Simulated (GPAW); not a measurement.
## Short convergence ladders for CuZn (P4mm, 2 atoms in the cell)

```yaml
crystal:
  lattice:
    - [2.94115, 0.00000, 0.00000]
    - [0.00000, 2.94115, 0.00000]
    - [0.00000, 0.00000, 2.94115]
  atoms:
    - { symbol: Zn, position: [0.50000, 0.50000, 0.51700] }
    - { symbol: Cu, position: [0.00000, 0.00000, 0.00000] }
```

Base method: PBE, GPAW PAW datasets PBE (gpaw-data 1.0.1) (plane waves; GPAW).

Base settings: mode = pw; ecut = 850 eV; xc = PBE; kpts = 5 5 5; mesh shift (steps) = 0 0 0; occupations.name = methfessel-paxton; occupations.width = 0.1 eV; occupations.order = 0; nbands = -10; symmetry.symmorphic = false.

The count of work is k-points × plane waves × bands × iterations; it is no time. 

**The k-point mesh at a smearing width of 0.05 eV**

In this ladder: occupations.width = 0.05 eV.

The second cell is the first with its lattice scaled by 0.98.

Only quantities that move along the ladder and can be compared are tabulated.

```tsv
kpts	free energy less the last step's (meV/atom)	energy of the compressed cell less the first (meV/atom)	pressure (GPa)	largest difference of a force vector from the last step's (eV/Å)	count of work / last
4 4 4	-24.45	31.99	2.19	0.024	0.018
5 5 5	-3.35	39.96	3.84	0.005	0.017
6 6 6	42.15	38.73	3.82	0.026	0.045
7 7 7	-8.51	35.66	2.88	0.000	0.037
8 8 8	-4.76	37.96	3.49	0.000	0.11
12 12 12	1.70	36.94	3.19	0.008	0.26
15 15 15	-0.82	36.27	3.10	0.003	0.26
22 22 22	0.00	36.23	3.06	0.000	1.0
```

Coarsest kpts that holds the pressure within 0.5 GPa of the last step, with all finer ones: 7 7 7, at 0.037 of the last step's count of work; the step before is off by 0.75 GPa.

Coarsest kpts that holds the energy of the compressed cell less the first within 0.2 meV/atom of the last step, with all finer ones: 15 15 15, at 0.26 of the last step's count of work; the step before is off by 0.71 meV/atom.

Coarsest kpts that holds the free energy within 2 meV/atom of the last step, with all finer ones: 12 12 12, at 0.26 of the last step's count of work; the step before is off by 4.8 meV/atom.

The energy difference between the two cells stays within 1 meV/atom of the last step's from 12 12 12 on, the total only from 15 15 15 on: much of the error is common to both cells and cancels.

**The width of Methfessel-Paxton smearing**

In this ladder: kpts = 8 8 8; occupations.order = 1.

Narrow widths need finer meshes than wide ones, so the last steps can hold mesh noise.

Only quantities that move along the ladder and can be compared are tabulated; pressure and forces are left out, as mesh noise rules them at narrow widths.

```tsv
occupations.width	free energy less the last step's (meV/atom)
1 eV	0.94
0.5 eV	-0.39
0.3 eV	0.21
0.2 eV	0.44
0.1 eV	0.13
0.05 eV	0.00
```

Widest occupations.width that holds the free energy within 0.5 meV/atom of the last step, with all finer ones: 0.5 eV; the step before is off by 0.94 meV/atom.

**The setting conv density**

Moved along: convergence.energy, convergence.eigenstates.

The mesh stays at the base's, so the ladder's end is converged at best in this setting alone.

Only quantities that move along the ladder and can be compared are tabulated.

```csv
convergence.density,free energy less the last step's (meV/atom),pressure (GPa),largest difference of a force vector from the last step's (eV/Å)
0.01 e/electron,-0.75,4.03,0.059
0.001 e/electron,-0.05,3.75,0.022
0.0001 e/electron,0.00,3.88,0.009
1e-06 e/electron,0.00,3.86,0.000
1e-07 e/electron,0.00,3.86,0.000
```

Coarsest convergence.density that holds the pressure within 0.05 GPa of the last step, with all finer ones: 0.0001 e/electron; the step before is off by 0.12 GPa.

Coarsest convergence.density that holds the free energy within 0.5 meV/atom of the last step, with all finer ones: 0.001 e/electron; the step before is off by 0.75 meV/atom.

Coarsest convergence.density that holds the forces within 0.005 eV/Å of the last step, with all finer ones: 1e-06 e/electron; the step before is off by 0.009 eV/Å.

On the base run: the starting cell has typed, rounded lattice constants, without a prior relaxation at this level. Its lattice was rescaled by up to half a per cent. One atom was moved a little off its site on purpose. Spin polarisation is off. In the base run, with a pressure of about 4 GPa the cell is away from its equilibrium volume at this level. Without a gap this mesh is coarse (it stands for a supercell whose shortest vector is 15 Å).

Left out of this page: 2 runs of the series outside the window shown, repeating another row's setting, or not comparable.
